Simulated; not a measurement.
Starting structure for a constructed model of the (0001) surface of hcp Hf, a layer of Ru in place of the second plane (bottom of the slab: a bare face, its two planes held).

```xyz
6
Lattice="3.2049 0.0000 0.0000 -1.6024 2.7755 0.0000 0.0000 0.0000 28.5000" Properties=species:S:1:pos:R:3 pbc="T T T"
Hf     1.6024     0.9252     8.0899
Hf     0.0000     1.8503    10.6236
Hf     1.6024     0.9252    13.1572
Hf     0.0000     1.8503    15.6908
Ru     1.6024     0.9252    18.0504
Hf     0.0000     1.8503    20.4101
```

The numbers are results of PBE (plane waves to 420 eV, PAW), not measurements.

Set-up: 6 atoms, 12.3 Å thick at the start; mesh 13x13x1; 0.1 eV smearing; dipole correction on; 2 atoms held, the rest relaxed; start symmetry kept, larger cells not searched; no spin, no spin-orbit, no U. Held atoms (counted from 1): 1, 2.

Problem. Which atoms move most when this structure relaxes, how far, and what energy is gained?

Solution. the energy falls by 0.91 eV. It is one candidate, not shown to be the stable structure of the face. Moves over a fifth of the largest (Å, atoms counted from 1):

```tsv
atom	Δx	Δy	Δz
Hf6	0.00	0.00	-0.74
Ru5	0.00	0.00	-0.25
```

Path of the relaxation:

| step | E − E_final (eV) | largest force component (eV/Å) |
|---|---|---|
| 1 | 0.906 | 2.027 |
| 2 | 0.366 | 1.541 |
| 3 | 0.088 | 0.558 |
| 4 | 0.018 | 0.188 |
| 5 | 0.001 | 0.069 |
| 6 | 0.000 | 0.010 |
| 7 | 0.000 | 0.010 |
